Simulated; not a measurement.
Starting geometry of a relaxation of a model of amorphous gallium oxide (Ga30O45), as a machine-learned potential (CHGNet) left it. It is a model cell: composition and starting density were chosen by hand, and all elements were melted together.

```
Ga2O3
1.0
    9.86781     0.00000     0.00000
    0.00000     9.86781     0.00000
    0.00000     0.00000     9.86781
Ga O
30 45
Direct
  0.11904   0.64787   0.49209
  0.30707   0.77302   0.17192
  0.22415   0.20735   0.45783
  0.91646   0.64455   0.76532
  0.45563   0.73195   0.80959
  0.71568   0.27735   0.92905
  0.25493   0.96823   0.92762
  0.26640   0.92938   0.60807
  0.00356   0.83481   0.01980
  0.64995   0.51988   0.14677
  0.38624   0.27250   0.87804
  0.49760   0.42128   0.67120
  0.89646   0.66713   0.27698
  0.87047   0.27044   0.21446
  0.94231   0.19312   0.51339
  0.77111   0.95986   0.28449
  0.42289   0.66764   0.48999
  0.96931   0.04417   0.82526
  0.06737   0.92387   0.33957
  0.52247   0.02867   0.13834
  0.71269   0.79217   0.00533
  0.65849   0.43025   0.42320
  0.76113   0.92687   0.61286
  0.17719   0.43259   0.66994
  0.15650   0.45894   0.21362
  0.54358   0.11382   0.49055
  0.42125   0.30076   0.22016
  0.98167   0.38601   0.93395
  0.22416   0.60356   0.91907
  0.56288   0.02935   0.83820
  0.03353   0.56382   0.63450
  0.09607   0.28830   0.57238
  0.40786   0.74195   0.32306
  0.39002   0.55989   0.80535
  0.53055   0.44059   0.27299
  0.74906   0.56053   0.30943
  0.34707   0.30252   0.05245
  0.14946   0.43054   0.86370
  0.83404   0.30542   0.40216
  0.25708   0.32941   0.31643
  0.31098   0.78188   0.92871
  0.81112   0.75699   0.65804
  0.34969   0.07765   0.51342
  0.51056   0.14633   0.28644
  0.62109   0.11699   0.99364
  0.89357   0.22095   0.88114
  0.05227   0.57430   0.32992
  0.56835   0.33345   0.82904
  0.40741   0.80249   0.63144
  0.27563   0.55002   0.52853
  0.58967   0.84560   0.86389
  0.15505   0.97890   0.74658
  0.67651   0.98083   0.44215
  0.85449   0.90511   0.91104
  0.56686   0.55527   0.55294
  0.07570   0.09945   0.39945
  0.38313   0.08358   0.84858
  0.89743   0.83688   0.36391
  0.64881   0.89116   0.16084
  0.57532   0.29644   0.52988
  0.05923   0.70391   0.88583
  0.25155   0.58678   0.11080
  0.60601   0.63520   0.01706
  0.87137   0.71965   0.10066
  0.87611   0.08757   0.20679
  0.01721   0.36389   0.12536
  0.12179   0.83122   0.18623
  0.62047   0.04971   0.66754
  0.90104   0.05897   0.64006
  0.08162   0.01213   0.98593
  0.33576   0.32218   0.69604
  0.74055   0.35426   0.10037
  0.85101   0.49414   0.86044
  0.35436   0.95661   0.10944
  0.15637   0.83137   0.48323
```

These are PBE, scalar-relativistic without spin-orbit coupling (plane waves to 420 eV, PAW) values and carry that method's errors. Sampling: the zone centre alone; Fermi-Dirac width 0.02 eV; no spin polarisation. The cell is held.

Bonds are counted up to Ga-Ga 2.68 Å, Ga-O 2.38 Å, O-O 1.58 Å. Two cations that share two anions don't count as bonded, nor two that share one unless they lie closer than Ga-Ga 2.61 Å.

Problem. What does the relaxation do?

Solution. The energy falls by 2 meV/atom in 6 steps, and the largest force component goes from 0.32 to 0.024 eV/Å. The run converged. A later point on a denser mesh shows stress components of up to 2.1 GPa. Mean coordination at one set of cut-offs (metal atoms count anions alone where O, N, F or Cl are present): Ga 4.30 to 4.33, O 2.87 to 2.89.

Problem. How do the atoms move (Å, apart from the cell's own change and a common shift)?

Solution. 
```tsv
atom	dx	dy	dz
O41	0.01	-0.03	0.13
O31	0.08	0.08	0.05
O52	-0.01	-0.10	0.05
Ga30	-0.10	-0.03	-0.05
O66	-0.06	0.09	0.00
O53	0.08	0.06	0.00
O42	0.04	0.00	-0.09
O54	0.03	-0.08	-0.06
O73	-0.04	0.07	-0.06
O61	0.02	-0.06	0.08
Ga5	-0.02	-0.05	0.08
O65	0.00	0.01	-0.09
Ga12	0.06	-0.06	-0.03
Ga28	-0.06	0.06	-0.02
Ga6	-0.03	-0.08	0.01
Ga29	0.00	-0.07	0.05
O38	0.02	-0.08	0.01
Ga4	0.02	0.08	0.00
O45	-0.03	-0.06	-0.05
Ga24	0.06	0.05	0.00
O57	-0.07	0.02	-0.01
O34	-0.06	-0.03	0.01
O69	-0.01	0.06	0.04
Ga11	-0.05	0.05	-0.02
O49	-0.02	-0.04	0.05
O33	0.05	0.04	0.01
O62	0.01	-0.05	0.05
O50	0.02	-0.03	-0.06
O58	0.02	0.04	-0.03
Ga7	-0.02	0.00	0.05
Ga2	0.05	-0.02	-0.02
Ga25	-0.02	0.00	0.05
O67	0.02	-0.05	0.00
O47	-0.02	0.00	0.05
O75	0.03	0.03	-0.04
O70	-0.02	0.01	0.05
Ga19	0.03	0.02	-0.04
O74	-0.01	0.03	0.04
O72	-0.05	0.00	-0.02
Ga16	0.02	0.02	-0.04
O63	-0.03	0.03	-0.02
Ga9	0.03	-0.03	0.01
Ga18	0.02	-0.02	0.04
O44	0.04	0.02	-0.02
O71	0.02	0.00	-0.04
O56	-0.03	0.02	-0.01
Ga10	-0.03	0.01	-0.03
Ga1	0.03	0.02	0.00
O32	0.01	0.04	0.02
Ga15	-0.01	0.03	0.02
O64	-0.01	0.03	0.02
O46	0.00	0.01	0.03
Ga22	0.00	0.01	-0.04
O51	-0.01	-0.01	-0.03
O36	-0.02	0.01	-0.03
O60	0.02	-0.01	-0.02
O35	-0.02	0.02	-0.02
O43	0.00	-0.02	-0.02
O48	-0.01	-0.03	0.00
O68	-0.02	-0.02	-0.01
Ga26	0.01	-0.02	-0.01
O55	0.02	-0.01	0.00
Ga23	0.02	0.01	-0.01
Ga17	0.02	-0.01	-0.01
Ga3	-0.01	-0.01	0.02
Ga14	0.00	0.01	-0.02
Ga21	0.00	0.02	-0.01
O40	0.00	-0.02	0.01
Ga8	0.00	-0.01	0.02
Ga13	0.00	0.01	0.01
O39	0.00	0.00	-0.01
O37	-0.01	-0.01	0.00
Ga27	-0.01	-0.01	-0.01
O59	0.00	-0.01	0.01
Ga20	0.00	0.00	0.01
```
